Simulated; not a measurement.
A 113-atom cell of O interstitial started as a split pair with O in Ta2O5 (C2/c), charge +1, off equilibrium (a step of a relaxation). Method: PBE, PAW (plane waves to 420 eV). 2×2×2 shifted k-points, spin-polarised from a moment of 1 μB. The relaxation began from the geometry relaxed at the charge before, with small random moves. Other starts of this defect can end lower.

```
113
Lattice="12.923 0.000 0.163 0.000 9.852 0.000 -2.681 0.000 10.861" Properties=species:S:1:pos:R:3 pbc="T T T"
Ta     1.789     1.350     1.536
Ta     0.799     3.729     4.221
Ta     3.700     1.238     4.119
Ta     4.398     3.814     1.275
Ta     7.265     1.238     4.266
Ta     7.912     3.714     1.570
Ta    10.637     1.256     1.323
Ta    10.124     3.687     4.101
O     -0.999     4.370     4.059
O      0.136     2.217     5.359
O      0.872     2.746     2.651
O      1.866     0.354     3.496
O      2.483     4.613     0.733
O      3.435     2.157     2.081
O      2.669     2.795     4.804
O      4.961     0.259     0.173
O      4.341     4.712     2.876
O      5.480     1.938     4.178
O      6.133     3.018     1.427
O      7.256     0.241     2.710
O      6.588     4.666     5.431
O      8.906     2.115     0.798
O      8.241     2.805     3.516
O      9.120     0.328     4.859
O      9.774     4.589     2.142
O     10.690     2.201     2.939
O     11.475     2.636     0.216
Ta     0.116     1.236     6.926
Ta    -0.534     3.747     9.633
Ta     2.300     1.259     9.475
Ta     2.995     3.684     6.764
Ta     5.878     1.218     9.645
Ta     6.580     3.663     6.977
Ta     9.451     1.209     6.817
Ta     8.778     3.691     9.519
O     -1.669     0.541     6.781
O     -2.355     4.365     9.523
O     -1.196     2.206    10.809
O     -0.542     2.728     8.088
O      0.441     0.345     8.884
O      1.131     4.600     6.160
O      1.974     2.134     7.520
O      1.304     2.828    10.234
O      3.705     0.266     5.667
O      2.976     4.695     8.313
O      4.089     1.928     9.577
O      4.779     2.992     6.877
O      5.874     0.235     8.101
O      5.237     4.678    10.859
O      7.601     2.114     6.232
O      6.918     2.772     8.948
O      7.686     0.310    10.242
O      8.443     4.565     7.586
O      9.450     2.201     8.377
O     10.116     2.703     5.665
Ta     1.459     6.170     1.508
Ta     0.817     8.668     4.222
Ta     3.660     6.194     4.059
Ta     4.352     8.600     1.340
Ta     7.254     6.172     4.272
Ta     7.919     8.585     1.539
Ta    10.796     6.126     1.386
Ta    10.122     8.622     4.114
O     -0.327     5.471     1.365
O     -1.000     9.306     4.060
O      0.136     7.162     5.368
O      0.814     7.665     2.663
O      1.815     5.278     3.462
O      2.469     9.542     0.742
O      3.324     7.067     2.084
O      2.654     7.750     4.811
O      5.036     5.253     0.157
O      4.326     9.623     2.884
O      5.458     6.857     4.168
O      6.117     7.902     1.452
O      7.241     5.192     2.703
O      6.591     9.584     5.410
O      8.930     7.042     0.785
O      8.269     7.715     3.517
O      9.101     5.255     4.856
O      9.710     9.524     2.151
O     10.794     7.168     2.908
O     11.421     7.570     0.146
Ta     0.109     6.147     6.909
Ta    -0.561     8.639     9.636
Ta     2.337     6.233     9.424
Ta     2.994     8.611     6.775
Ta     5.918     6.160     9.688
Ta     6.575     8.581     6.957
Ta     9.443     6.111     6.802
Ta     8.748     8.622     9.483
O     -1.677     5.456     6.783
O     -2.374     9.313     9.482
O     -1.226     7.165    10.807
O     -0.548     7.642     8.081
O      0.456     5.279     8.877
O      1.139     9.530     6.168
O      1.968     7.061     7.513
O      1.302     7.750    10.217
O      3.651     5.181     5.602
O      2.964     9.595     8.334
O      4.126     6.874     9.562
O      4.775     7.905     6.868
O      5.921     5.158     8.141
O      5.218     9.594    10.855
O      7.601     7.037     6.224
O      6.909     7.708     8.912
O      7.761     5.220    10.290
O      8.421     9.507     7.553
O      9.436     7.136     8.344
O     10.127     7.617     5.654
O     -0.281     0.766     1.768
O     -0.729    -0.266     1.017
```

Question: Which atoms (counted from 1) feel the largest forces, and how much energy is released by the end of this relaxation?

Answer: 
```tsv
atom	Fx	Fy	Fz	size (eV/Å)
Ta7	-0.08	-0.18	0.38	0.43
Ta61	0.22	0.22	0.13	0.34
Ta5	0.20	-0.11	-0.24	0.33
Ta57	-0.29	0.00	0.05	0.30
```
Relaxation lowers the energy by 0.11 eV.
